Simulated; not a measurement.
(AlN)4/(GaN)10 zinc blende (110) superlattice on SiC (AlN and GaN held in this type, which need not be the stable form), space group Pmn2_1.

```yaml
crystal:
  lattice:
    - [3.09705, 0.00000, 0.00000]
    - [0.00000, 4.37979, 0.00000]
    - [0.00000, 0.00000, 22.68961]
  atoms:
    - { symbol: Al, position: [0.00000, 0.99638, 0.99977] }
    - { symbol: N, position: [0.50000, 0.24235, 0.00081] }
    - { symbol: Al, position: [0.50000, 0.49579, 0.06871] }
    - { symbol: N, position: [0.00000, 0.74580, 0.06831] }
    - { symbol: Al, position: [0.00000, 0.99579, 0.13708] }
    - { symbol: N, position: [0.50000, 0.24580, 0.13749] }
    - { symbol: Al, position: [0.50000, 0.49638, 0.20603] }
    - { symbol: N, position: [0.00000, 0.74235, 0.20498] }
    - { symbol: Ga, position: [0.00000, 0.99571, 0.27654] }
    - { symbol: N, position: [0.50000, 0.26030, 0.27577] }
    - { symbol: Ga, position: [0.50000, 0.49579, 0.34896] }
    - { symbol: N, position: [0.00000, 0.75730, 0.34915] }
    - { symbol: Ga, position: [0.00000, 0.99641, 0.42164] }
    - { symbol: N, position: [0.50000, 0.25710, 0.42155] }
    - { symbol: Ga, position: [0.50000, 0.49650, 0.49410] }
    - { symbol: N, position: [0.00000, 0.75703, 0.49414] }
    - { symbol: Ga, position: [0.00000, 0.99649, 0.56665] }
    - { symbol: N, position: [0.50000, 0.25704, 0.56662] }
    - { symbol: Ga, position: [0.50000, 0.49649, 0.63914] }
    - { symbol: N, position: [0.00000, 0.75704, 0.63917] }
    - { symbol: Ga, position: [0.00000, 0.99650, 0.71170] }
    - { symbol: N, position: [0.50000, 0.25703, 0.71165] }
    - { symbol: Ga, position: [0.50000, 0.49641, 0.78416] }
    - { symbol: N, position: [0.00000, 0.75710, 0.78424] }
    - { symbol: Ga, position: [0.00000, 0.99579, 0.85684] }
    - { symbol: N, position: [0.50000, 0.25730, 0.85664] }
    - { symbol: Ga, position: [0.50000, 0.49571, 0.92925] }
    - { symbol: N, position: [0.00000, 0.76030, 0.93003] }
```

Calculation: PBE (plane waves to 420 eV, PAW). No spin–orbit coupling; PBE gaps are too small against experiment. Its k-point mesh 8×6×1, Fermi–Dirac width 0.01 eV.

Question: List the levels next to the gap at Γ of this cell's own (folded) zone, from the top of the valence band (the table ends after a fixed count of bands, which can cut a degenerate set).

Answer: 
```json
[
 {"band": "v4", "E − E_v (eV)": "-0.253"},
 {"band": "v3", "E − E_v (eV)": "-0.193"},
 {"band": "v2", "E − E_v (eV)": "-0.092"},
 {"band": "v1", "E − E_v (eV)": "0.000"},
 {"band": "c1", "E − E_v (eV)": "1.920"},
 {"band": "c2", "E − E_v (eV)": "2.694"},
 {"band": "c3", "E − E_v (eV)": "2.899"},
 {"band": "c4", "E − E_v (eV)": "3.286"}
]
```
